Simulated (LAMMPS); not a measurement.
MD from the crystal across the composition of ZrO2 (fluorite) with a share x of Zr sites Gd and one O vacancy for every two Gd, which keeps the cell neutral; all at 2500 K and zero pressure.

Level of theory: classical MD, Buckingham potential of Lewis and Catlow, J. Phys. C 18, 1149 (1985), first set, used with rigid ions (no shells), PPPM sums, short-range terms cut at 10 Å, modified for these runs by an r^-4 repulsive force inside the short-range force's maximum, run in LAMMPS.

```json
[
 {"x": "0.08", "volume": "11.960 ± 0.002 Å³/atom", "state": "superionic: O diffuses in a host lattice that stays in place", "enthalpy": "-35.579 ± 0.001 eV/atom", "self-diffusion coefficient of O (not corrected for cell size)": "(1.89 ± 0.09) × 10^-6 cm²/s", "T (K)": "2500"},
 {"x": "0.16", "volume": "12.295 ± 0.003 Å³/atom", "state": "superionic: O diffuses in a host lattice that stays in place", "enthalpy": "-34.865 ± 0.002 eV/atom", "self-diffusion coefficient of O (not corrected for cell size)": "(1.9 ± 0.2) × 10^-6 cm²/s", "T (K)": "2500"},
 {"x": "0.3", "volume": "12.940 ± 0.005 Å³/atom", "state": "superionic: O diffuses in a host lattice that stays in place", "enthalpy": "-33.528 ± 0.002 eV/atom", "self-diffusion coefficient of O (not corrected for cell size)": "not given", "T (K)": "2500"}
]
```

Caution: the potential ionic pair potential lewis1985a is fitted to static crystal properties with a polarisable anion, which is rigid here.

Caution: the random arrangement on this lattice is imposed, and need not be a phase that exists in equilibrium.

Caution: a run this short can hold a crystal over, or a liquid under, the potential's own melting point, which these runs don't give.

States go by the mean squared displacement: a species diffuses where it passes 1.5 Å², still rises and gives D over 1e-6 cm²/s; a crystal has left its structure where atoms lie 0.35 Å off their sites on average or a cubic box changes its shape by 3 %, or the axial ratios of another lie 8 % off the starting cell's, which the potential's own relaxation can also do.

Errors of D are the spread over four groups of atoms in one short run; a floor of about 5 %, a picked value, is safer.

Enthalpies count from separated ions, not from neutral atoms or the elements, and are per atom of cells whose composition changes with x, so their rise with x doesn't show that Gd makes the crystal less stable.

Uncertainties are statistical and leave out the potential's own error.
